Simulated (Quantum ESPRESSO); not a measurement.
## Sensitivity of a calculation on Li₃N (P6/mmm, 4 atoms in the cell) to its settings

```
Li3N
1.0
    3.62381     0.00000     0.00000
   -1.81190     3.13831     0.00000
    0.00000     0.00000     3.86967
Li N
3 1
Direct
  0.00000   0.00000   0.50000
  0.33333   0.66667   0.00000
  0.66667   0.33333   0.00000
  0.00000   0.00000   0.00000
```

Base run A: PBE, GBRV 1.5 ultrasoft (PBE) pseudopotentials (Quantum ESPRESSO), self-consistent single point.

Its settings: ecutwfc = 40 Ry; ecutrho = 200 Ry; occupations = smearing; smearing = gaussian; degauss = 0.00147 Ry; potentials = {Li: li_pbe_v1.4.uspp.F.UPF, N: n_pbe_v1.2.uspp.F.UPF}; K_POINTS = automatic 9 9 7 0 0 0; conv_thr = 1e-10 Ry; mixing_beta = 0.4.

The starting cell comes from a database of computed structures (which also holds hypothetical and non-ambient phases and stackings), without a prior relaxation at this level. Its lattice was rescaled by a random factor within 2.5 % of one.

ΔF is the free energy per atom less that of run A. A dash stands where there is no value to compare (another energy zero or no entropy term, no result, no spin, no clean gap, or a mesh too coarse for one). Total energies depend on the potentials, the functional and any Hubbard or dispersion term, so they are compared only between runs that share all of them.

```csv
run,change,ΔF (meV/atom),pressure (GPa),k-points,valence electrons
A,base,0.00,0.29,48,14
B,ecutrho: 200 Ry → 320 Ry,-0.03,0.28,48,14
C,vdw_corr: default → grimme-d3; dftd3_version: default → 3; dftd3_threebody: default → false [PBE-D3(0)],–,-2.34,48,14
D,ecutwfc: 40 Ry → 70 Ry; ecutrho: 200 Ry → 350 Ry,-1.92,0.30,48,14
E,"2 x 2 x 1 supercell, mesh divided and rounded up; K_POINTS: automatic 9 9 7 0 0 0 → automatic 5 5 7 0 0 0",0.00,0.29,20,56
F,nbnd: default → 71,0.00,0.29,48,14
G,degauss: 0.00147 Ry → 0.058799 Ry,-2.3,0.36,48,14
H,mixing_ndim: default → 6,0.00,0.29,48,14
I,mixing_beta: 0.4 → 0.2,0.00,0.29,48,14
J,diagonalization: default → rmm-davidson,0.00,0.29,48,14
```

Run G against A: The free energy drops by 2.3 meV/atom and the pressure hardly changes (0.29 to 0.36 GPa).

Run F against A: The free energy hardly moves (within 1 meV/atom), the pressure stays at 0.29 GPa and the gap on the mesh stays at 1.082 eV.
